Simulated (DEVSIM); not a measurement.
**illuminated In0.49Ga0.51P p-on-n cell, one wavelength**

Structure: illuminated In0.49Ga0.51P p-on-n cell, one wavelength, at 300 K.

| layer (left to right) | material | thickness (μm) | Nd (cm⁻³) | Na (cm⁻³) | τn (s) | τp (s) | absorption coefficient (cm⁻¹) |
|---|---|---|---|---|---|---|---|
| 1 | In0.49Ga0.51P | 0.220 | - | 1.3e18 | 5.8e-9 | 3.5e-9 | 30000 |
| 2 | In0.49Ga0.51P | 5.60 | 1.2e16 | - | 1.6e-8 | 1.6e-8 | 30000 |

Left contact: ohmic, minority electron recombination velocity 200 cm/s. Right contact: ohmic, minority hole recombination velocity 400 cm/s. Voltage is applied to the left contact. Recombination: SRH at mid-gap, radiative, Auger. Light enters at the left, 1.1e17 photons cm⁻² s⁻¹, one pass, no reflection. Mobility is μmin + (μ − μmin)/(1 + (N/Nref)^α).

This is a model device: material constants are rounded textbook-type values typed into the input, and sizes, dopings and lifetimes were drawn at random. Values at 300 K.

```csv
parameter,In0.49Ga0.51P
gap (eV),1.89
affinity (eV),4
permittivity,11.8
Nc (cm⁻³),9e17
Nv (cm⁻³),1.3e19
μn (cm²/Vs),1500
μp (cm²/Vs),80
"μn,min",400
"μp,min",15
"Nref,n",2e16
"Nref,p",1.5e17
αn,0.7
αp,0.8
B (cm³/s),1e-10
Cn (cm⁶/s),3e-30
Cp (cm⁶/s),3e-30
```

Simulated with DEVSIM: 1D drift-diffusion, Boltzmann statistics, complete ionisation; no tunnelling, impact ionisation, image-force lowering or self-heating.

| Quantity | Result |
|---|---|
| Potential step across the device at zero bias | 1.719 V |
| Largest field in the device at zero bias | 90000 V/cm |
| Dark forward voltage at 1 A/cm² | 1.518 V |
| Dark forward voltage at 100 A/cm² | 1.687 V |
| Short-circuit current | 17.1 mA/cm² |
| Open-circuit voltage | 1.399 V |
| Fill factor | 0.86 |
| Largest power | 20.7 mW/cm² |
| Share of generated pairs collected at short circuit | 0.972 |

Small-signal capacitance in reverse bias (quasi-static):

| V (V) | C (nF/cm²) |
|---|---|
| -0.04 | 24.3 |
| -0.1 | 23.8 |
| -0.2 | 23.2 |
| -0.3 | 22.6 |
| -0.4 | 22.0 |
| -0.6 | 21.0 |
| -0.8 | 20.1 |
| -1 | 19.3 |
| -1.3 | 18.3 |
| -1.6 | 17.5 |
| -2 | 16.5 |

Dark reverse current:

| V (V) | J (A/cm²) |
|---|---|
| -0.30 | -1.3e-14 |
| -0.40 | -1.7e-14 |
| -0.60 | -2.3e-14 |
| -0.80 | -3.0e-14 |
| -1.00 | -3.5e-14 |
| -1.30 | -4.3e-14 |
| -1.60 | -5.1e-14 |
| -2.00 | -6.0e-14 |
